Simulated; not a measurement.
Base system: BP in the zinc blende structure (space group F-43m, No. 216; a = 4.537 Å). Axes: x, y, z lie along the cube axes.

All numbers come from r2SCAN/PAW, no spin-orbit coupling.

Strains are applied to the cell and any free atomic positions relax; under biaxial strain the out-of-plane vector relaxes too.

One change was made to it. Results:

| quantity | base | after |
|---|---|---|
| pressure (mean of the normal stresses, compression positive) | 0.00 GPa | 2.80 GPa |
| volume per atom | 11.67 Å³ | 11.48 Å³ |
| valley order (the lowest conduction-band minima on the path, energy above the VBM, named in the base's zone) | a point along ⟨100⟩, about 1.2 Å⁻¹ from Γ 1.41 eV | a point along [010], about 1.1 Å⁻¹ from Γ 1.29 eV; a point along [001], about 1.2 Å⁻¹ from Γ 1.46 eV |

### Question
Which of these changes matches the shifts?
(A) biaxial strain −0.50 %, plane normal [001], relaxed out of plane
(B) biaxial strain −2.50 %, plane normal [001], relaxed out of plane
(C) biaxial strain −2.00 %, plane normal [001], relaxed out of plane
(D) biaxial strain −3.00 %, plane normal [001], relaxed out of plane
(E) biaxial strain −1.00 %, plane normal [001], relaxed out of plane

### Answer
E, biaxial strain −1.00 %, plane normal [001], relaxed out of plane. For comparison, the valley order in the other runs: biaxial strain −3.00 %, plane normal [001], relaxed out of plane gives a point along [010], about 1.2 Å⁻¹ from Γ 1.00 eV; a point along [001], about 1.2 Å⁻¹ from Γ 1.56 eV; biaxial strain −0.50 %, plane normal [001], relaxed out of plane gives a point along [010], about 1.1 Å⁻¹ from Γ 1.36 eV; a point along [001], about 1.2 Å⁻¹ from Γ 1.44 eV; biaxial strain −2.00 %, plane normal [001], relaxed out of plane gives a point along [010], about 1.2 Å⁻¹ from Γ 1.14 eV; a point along [001], about 1.2 Å⁻¹ from Γ 1.52 eV; biaxial strain −2.50 %, plane normal [001], relaxed out of plane gives a point along [010], about 1.2 Å⁻¹ from Γ 1.07 eV; a point along [001], about 1.2 Å⁻¹ from Γ 1.54 eV.

The levels and masses belong to the bands next to the band gap. Whether these cells are dynamically stable was not tested.
